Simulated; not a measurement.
# Response to strain in GaCuSe2

Base system: GaCuSe$_{2}$ in the chalcopyrite structure (space group I-42d, No. 122; a = 5.672 Å, c = 11.263 Å). Axes: x, y, z lie along a, b, c of the conventional cell.

Strains are applied to the cell and any free atomic positions relax.

The values are results of PBE (plane waves to 420 eV, PAW, without spin-orbit coupling), not measurements.

Notes on the quantities. pressure: mean of the normal stresses, compression positive.

```tsv
change	band gap	volume per atom	pressure
base	zero	22.64 Å³	0.0 GPa
uniaxial strain ε_zz = −3.00 %	0.09 eV	21.96 Å³	1.9 GPa
uniaxial strain ε_zz = −2.25 %	0.07 eV	22.13 Å³	1.4 GPa
uniaxial strain ε_zz = −1.50 %	zero	22.30 Å³	0.9 GPa
uniaxial strain ε_zz = −0.75 %	zero	22.47 Å³	0.5 GPa
```

Whether these cells are dynamically stable was not tested. All final runs are without spin polarisation. Gaps under 0.05 eV, about the width of the smearing, are given as zero. The zero or small gap of GaCuSe2 can change with the level of theory.

The program is an electronic-structure code.
